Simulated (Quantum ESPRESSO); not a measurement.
Worked example: self-consistent single point of zinc-blende AlN with one atom moved off its site (R3m, 2 atoms in the cell) in Quantum ESPRESSO.

Method: PBEsol, SSSP 1.1.2 precision (PBE) pseudopotentials (plane waves; Quantum ESPRESSO 7.5).

```yaml
crystal:
  lattice:
    - [0.00000, 2.20095, 2.20095]
    - [2.20095, 0.00000, 2.20095]
    - [2.20095, 2.20095, 0.00000]
  atoms:
    - { symbol: Al, position: [0.00656, 0.00656, 0.00656] }
    - { symbol: N, position: [0.25000, 0.25000, 0.25000] }
```

Reference input (self-consistent single point, DFT, PBEsol, plane waves, PseudoDojo standard norm-conserving (PBESOL) pseudopotentials): ecutwfc = 85 Ry; occupations = smearing; smearing = fd; degauss = 0.0036749 Ry; potentials = {Al: Al.upf, N: N.upf}; K_POINTS = automatic 7 7 7 0 0 0; conv_thr = 1e-09 Ry; mixing_beta = 0.5. This run's input differs from it in these lines:

```diff
@@ -12,3 +12,4 @@
    ntyp = 2
-   ecutwfc = 85
+   ecutwfc = 41
+   ecutrho = 328
    occupations = 'smearing'
@@ -16,2 +17,3 @@
    degauss = 0.0036749
+   input_dft = 'pbesol'
 /
@@ -22,4 +24,4 @@
 ATOMIC_SPECIES
-Al    26.9815  Al.upf
-N     14.0070  N.upf
+Al    26.9815  Al.pbe-n-kjpaw_psl.1.0.0.UPF
+N     14.0070  N.oncvpsp.upf
 ATOMIC_POSITIONS {crystal}
```

Output, abridged:

```
     Self-consistent Calculation

     iteration #  1     ecut=    41.00 Ry     beta= 0.50

     total energy              =     -59.22071602 Ry
     estimated scf accuracy    <       0.44780258 Ry

     iteration #  2     ecut=    41.00 Ry     beta= 0.50

     total energy              =     -59.33776019 Ry
     estimated scf accuracy    <       0.05437276 Ry

     iteration #  3     ecut=    41.00 Ry     beta= 0.50

     total energy              =     -59.34541847 Ry
     estimated scf accuracy    <       0.00436368 Ry

   [... 4 blocks of this kind left out ...]

     iteration #  8     ecut=    41.00 Ry     beta= 0.50

     total energy              =     -59.34596507 Ry
     estimated scf accuracy    <       0.00000001 Ry

     iteration #  9     ecut=    41.00 Ry     beta= 0.50
     End of self-consistent calculation

     the Fermi energy is     8.7395 ev

!    total energy              =     -59.34596508 Ry
     estimated scf accuracy    <          7.4E-10 Ry
     smearing contrib. (-TS)   =      -0.00000000 Ry
     internal energy E=F+TS    =     -59.34596508 Ry

     convergence has been achieved in   9 iterations

     Forces acting on atoms (cartesian axes, Ry/au):

     atom    1 type  1   force =    -0.01785065   -0.01785065   -0.01785065
     atom    2 type  2   force =     0.01785065    0.01785065    0.01785065

     Total force =     0.043725     Total SCF correction =     0.000006

          total   stress  (Ry/bohr**3)                   (kbar)     P=     -310.12
  -0.00210818   0.00014285   0.00014285         -310.12       21.01       21.01
   0.00014285  -0.00210818   0.00014285           21.01     -310.12       21.01
   0.00014285   0.00014285  -0.00210818           21.01       21.01     -310.12

   JOB DONE.
```

The run converged in 9 iterations. Against the reference run the pressure goes from -3.02 to -31.01 GPa, the largest force goes from 0.785 to 0.795 eV/Å and the gap on the mesh goes from 3.399 to 3.346 eV. The pressure at 41 Ry is not a property of the crystal: this cutoff is too low for the norm-conserving N file, and most of the shift is Pulay stress from the unconverged basis. The potentials change as well, so the smaller shifts in force and gap can't be put down to the cutoff alone.

The starting cell has typed, rounded lattice constants, without a prior relaxation at this level. Its lattice was rescaled by up to half a per cent. One atom was moved a little off its site on purpose.
